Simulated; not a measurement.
## Computed paths: interstitial Li in wurtzite GaN, charge state +1

Consider interstitial Li in wurtzite GaN, charge state +1. Calculation: PBE, PAW (plane waves to 420 eV).

Cell of 72 host sites held at the relaxed PBE lattice; one k-point at (0.125, 0.250, 0.250); Fermi-Dirac width 0.01 eV, spin-restricted; finite-size errors left in. Energies are static. The charge state is imposed; whether it is stable for some Fermi level was not computed. Sites that were not tried may lie lower.

Barriers: single points on a 2×2×2 k-point mesh shifted by half a step along c at the bands' geometries.

```tsv
Route	Start site over the lowest site run (eV)	Hop (Å)	Forward barrier (eV)	Backward barrier (eV)	Neighbours at the start	Neighbours at the saddle	Saddle order	Forward, on the band's own sampling (eV)
Li moves alone to another site	0.00	2.62	1.16	1.16	2 Ga at 2.35, Ga at 2.36, 2 Ga at 2.41, Ga at 2.41; 2 N at 1.96, N at 1.97 Å	3 Ga at 2.08; 2 N at 1.90, N at 1.91 Å	not checked, on a symmetry element	1.16
Li moves alone to another site	0.00	3.22	1.24	1.24	2 Ga at 2.35, Ga at 2.36, 2 Ga at 2.41, Ga at 2.41; 2 N at 1.96, N at 1.97 Å	Ga at 1.99, 2 Ga at 2.17; N at 1.76, 2 N at 1.89 Å	not checked, on a symmetry element	1.24
```

Paths come from climbing-image nudged elastic band runs. Of the routes that converged and passed our checks, the lowest saddle point lies 1.16 eV above the lowest of the sites run (Li moves alone to another site); other sites, such as split forms, and other routes may lie lower. A band can be held on a symmetry element, so unchecked saddle points there may be too high.
